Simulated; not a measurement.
End structure of OH on monolayer 1H WS2, one in a 3x3 cell, started at the site 'bridge S-S (span 3.2 Å)':

Host crystal: monolayer 1H WS2, with a band gap (PBE, scalar-relativistic without spin-orbit coupling).

```
CELL_PARAMETERS angstrom
      9.56220     0.00000     0.00000
     -4.78110     8.28111     0.00000
      0.00000     0.00000    22.50000
ATOMIC_POSITIONS crystal
  W  0.11064 0.22213 0.50043
  W  0.11093 0.55482 0.50086
  W  0.11120 0.88856 0.50040
  W  0.44437 0.22214 0.50032
  W  0.44444 0.55556 0.50000
  W  0.44435 0.88853 0.50036
  W  0.77768 0.22196 0.50033
  W  0.77779 0.55525 0.50017
  W  0.77778 0.88874 0.50010
  S  0.22240 0.11068 0.57025
  S  0.22002 0.44347 0.56974
  S  0.22247 0.77809 0.57040
  S  0.55547 0.11088 0.57017
  S  0.55581 0.44430 0.57006
  S  0.55603 0.77800 0.57005
  S  0.88797 0.11012 0.57017
  S  0.88765 0.44401 0.57026
  S  0.88864 0.77747 0.57005
  S  0.22205 0.11087 0.43059
  S  0.22166 0.44419 0.43025
  S  0.22203 0.77707 0.43067
  S  0.55534 0.11083 0.43051
  S  0.55544 0.44420 0.43034
  S  0.55535 0.77762 0.43028
  S  0.88897 0.11123 0.43037
  S  0.88926 0.44417 0.43053
  S  0.88926 0.77764 0.43040
  O  0.15030 0.43995 0.65307
  H  0.21016 0.39646 0.67387
```

Set-up: 29 atoms; mesh 2x2x1; 0.01 eV smearing; dipole correction on; single point; no symmetry held, on the structure that PBE left; spin-polarised, ending with about 1.0 μB a cell; orders that need a larger cell were not tried, no spin-orbit, no U, no dispersion correction. The program's check for a lower electronic state was not made. At the end it is bonded to S. In PBE it is, or lies within 0.03 eV of, the lowest of the starts that converged; the order may differ at this level.

A negative adsorption energy means that the adsorbate is more stable on the surface than in its reference.

Question: Estimate the adsorption energy against H2O(g) − ½ H2(g) at the same level that r2SCAN, at the PBE geometry and the start's symmetry returns for this input.

Answer: 2.62 eV

Question: What change of the step from the bottom to the top vacuum level, against the clean slab does r2SCAN, at the PBE geometry and the start's symmetry give?

Answer: 0.045 eV
